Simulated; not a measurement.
**Lattice constant a of YF2 (model structure, started from the MoS2 type, P6₃/mmc, No. 194, 6 atoms in the cell) at several levels of theory**

No measured value is used here. All runs are without spin polarisation; a magnetic state, which the single d electron of divalent Y allows, was not tried.

```csv
level (code),value (Å)
LDA,?
PBE,3.407
PBEsol,3.356
PBE-D3(BJ),3.391
r²SCAN,?
r²SCAN+rVV10,3.391
```

### Question
Fill in the missing entries.

### Answer

- LDA, value (Å): 3.342
- r²SCAN, value (Å): 3.394

Cutoffs differ between the levels. The program's density-functional and Hartree–Fock values are scalar-relativistic unless marked +SOC, with PAW data made under PBE.

A model structure was made by putting elements into a prototype or built by hand; it is no filed structure, need not be a known phase, and can be a saddle point held by its symmetry.
